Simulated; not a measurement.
# Generalised stacking-fault line: Ta (bcc), {110} plane, cut in the gap of 2.35 Å, slip along 1/2<111>

Level of theory: PBE (plane waves to 420 eV, PAW).

One fault in a tilted periodic cell of 6 layers (14.087 Å high, held); atoms relax along the normal alone, which with the held height raises the peaks somewhat. Slip vector 2.876 Å long. k-points: Γ-centred 12×9×3 mesh; occupations: Fermi-Dirac, 0.10 eV; spin polarisation not allowed. Spin-orbit coupling is left out.

(fraction of slip, γ (mJ/m²)): (0.000, 0); (0.083, 81); (0.167, 251); (0.250, 438); (0.333, 601); (0.417, 701); (0.500, 730); (0.583, 700); (0.667, 602); (0.750, 439); (0.833, 251); (0.917, 78)

The highest fault energy on the line is 730 mJ/m² at 0.50 of the slip and the inner minima (faults that can rest on this line) is none on the points computed. The steepest rise (ideal shear stress of rigid slip, from neighbouring points) comes out as 7.8 GPa and the pressure of the held cell at the peak is 1.41 GPa.
